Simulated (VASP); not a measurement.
**HgS: energy against strain**

HgS (zinc blende, F-43m, 26.994 Å³/atom and stress up to 0.10 GPa in the relaxed cell, cube axes along x, y and z) under an equal strain ε along x and y, with z held. PBE in VASP (plane waves, PAW), 480 eV, 10×10×10 Γ-centred mesh, Methfessel-Paxton smearing 0.10 eV; ions are relaxed, or left where forces stay under 0.02 eV/Å, within the symmetry of each cell. Against the start cell, which lies near the measured one, the relaxed cell differs by 7.9 % in volume; the values below rest on it.

Here s stands for strain and y for E less E0.

```csv
strain (%),E less E0 (meV/atom)
-1.50,4.60
-1.00,2.11
-0.50,0.59
0.00,0.00
0.50,0.30
1.00,1.46
1.50,3.45
3.00,?
```

Question: Using a parabola, estimate the missing y at s = 3.00 from the other rows, showing the fit.

Answer: Least squares gives y = -0.002 - 0.3600·s + 1.7895·s². Residuals (row less fit): 0.036, -0.038, -0.035, 0.002, 0.035, 0.032, -0.034; standard error 0.043 (degrees of freedom: 4). Twice the quadratic coefficient over the volume, 2 × 1.7895 meV × 10⁴ × 0.1602 / 26.994 Å³, is the elastic constants 2(C11 + C12) = 212 ± 2 GPa (± standard error of the fit, which holds the terms cut off). At the withheld row, y = -0.002 - 0.3600 × 3.0 + 1.7895 × 3.0² = 15.023 meV/atom. The calculation gives 14.10 meV/atom, 0.923 meV/atom below the prediction (6.5 % of the calculated value). The row lies outside the fitted rows, so this is an extrapolation. From the scatter of the fitted rows alone, a prediction at this place has a standard error of 0.164 meV/atom, so the miss is 5.6 times that.

A polynomial of degree 3 through the 12 other runs of the series gives 14.06 there, so most of the miss is curvature that the fit leaves out. This level leaves no gap over 0.05 eV at strain -1.50, -1.00, -0.50, 0.00, 0.50, 1.00, 1.50 %. Spin-orbit coupling is left out, which can shift these values for the heavy elements here. HgS is here metacinnabar; cinnabar is the stable form. Rows are the converged runs of the series near zero and its far end, less any whose ions stayed unrelaxed beside relaxed ones; series whose fitted rows scatter by over a few per cent of the range, as at a crossing or softening among them, aren't shown in this form. Most that stay on the fit to the last digits aren't either.
